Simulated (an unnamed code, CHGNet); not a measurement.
HgI2 (P4₂/nmc, No. 137, 24 atoms in the cell; start mp-568742): properties by level of theory

```csv
level (code),equilibrium lattice constant a (Å),c axis length (Å)
CHGNet 0.3.0,9.216,13.127
CHGNet-r²SCAN,…,13.472
PBE-D4 (unnamed code),8.828,12.254
```

Problem. Complete the blanks.

Solution. 
- CHGNet-r²SCAN, equilibrium lattice constant a (Å): 8.741

Caveats: the cell has another shape than the first-principles one, perhaps another minimum in the same group (CHGNet-r²SCAN); the relaxation could not lower the start's symmetry, so the cell can be a saddle point above a distorted one (CHGNet 0.3.0, CHGNet-r²SCAN, PBE-D4). The unnamed code's density-functional and Hartree–Fock values are scalar-relativistic unless marked +SOC, with PAW data made under PBE.

The computed numbers hold no vibrational or temperature effects.

A start named mp-… is a Materials Project structure, which need not be a measured phase.

The unnamed code is a quantum-chemistry and plane-wave program.
